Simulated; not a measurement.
Start of a relaxation of (Ce,Zr)O2 alloy cell Ce3Zr5O16 (fluorite start), prepared with a machine-learned potential:

```xyz
24
Lattice="0.0023 5.3234 5.2988 5.3026 0.0021 5.2990 5.2960 5.3170 0.0087" Properties=species:S:1:pos:R:3 pbc="T T T"
Zr    -0.0384    -0.0465    -0.0172
Zr     2.5804     2.5633     0.0474
Zr     2.6373    -0.0334     2.6591
Ce     5.2948     2.6341     2.6313
Zr    -0.0155     2.6362     2.6385
Ce     2.6422     5.2994     2.6281
Zr     2.6671     2.6638     5.2621
Ce     5.3000     5.2971     5.2848
O      1.3880     1.4806     1.2649
O      3.8829     3.8331     1.0984
O      3.8044     1.4031     4.0999
O      6.8370     3.8345     4.0353
O      1.3644     3.7413     4.0858
O      3.8880     6.8794     4.0285
O      3.8360     3.7464     6.5669
O      6.7313     6.7801     6.5084
O      4.0230     4.0407     3.9059
O      6.4855     6.4413     3.7708
O      6.4951     4.0359     6.7276
O      9.4679     6.4514     6.7226
O      3.9694     6.4713     6.7177
O      6.5078     9.5370     6.7159
O      6.5054     6.4730     9.2723
O      9.5199     9.5827     9.0159
```

All values below come from PBE (plane waves to 420 eV, PAW). Scalar-relativistic, without spin–orbit coupling; the runs are not spin-polarised; cerium has no Hubbard term. Its k-point mesh 4×4×4, Fermi–Dirac width 0.01 eV.

Held fixed: nothing of the cell; free forces relaxed under 0.03 eV/Å.

Question: What does it relax into, and how much energy is released?

Answer: The energy falls by 0.053 eV, and the end has space group Cm.

```xyz
24
Lattice="0.0003 5.2944 5.2912 5.2915 0.0001 5.2914 5.2730 5.2762 0.0187" Properties=species:S:1:pos:R:3 pbc="T T T"
Zr    -0.0304    -0.0483    -0.0189
Zr     2.5691     2.5523     0.0506
Zr     2.6385    -0.0481     2.6499
Ce     5.2838     2.6124     2.6273
Zr    -0.0277     2.6198     2.6473
Ce     2.6289     5.2686     2.6271
Zr     2.6690     2.6520     5.2422
Ce     5.2840     5.2687     5.2822
O      1.4147     1.4088     1.2051
O      3.8530     3.8323     1.0815
O      3.7827     1.3521     4.1279
O      6.8298     3.8324     4.0580
O      1.3649     3.7601     4.1271
O      3.8531     6.8194     4.0579
O      3.7838     3.7603     6.5464
O      6.7252     6.7146     6.4775
O      4.0082     3.9941     3.9031
O      6.4598     6.4402     3.7374
O      6.4634     3.9659     6.7390
O      9.4654     6.4405     6.7424
O      3.9756     6.4458     6.7382
O      6.4611     9.4576     6.7414
O      6.4642     6.4458     9.2270
O      9.4937     9.4846     9.0006
```
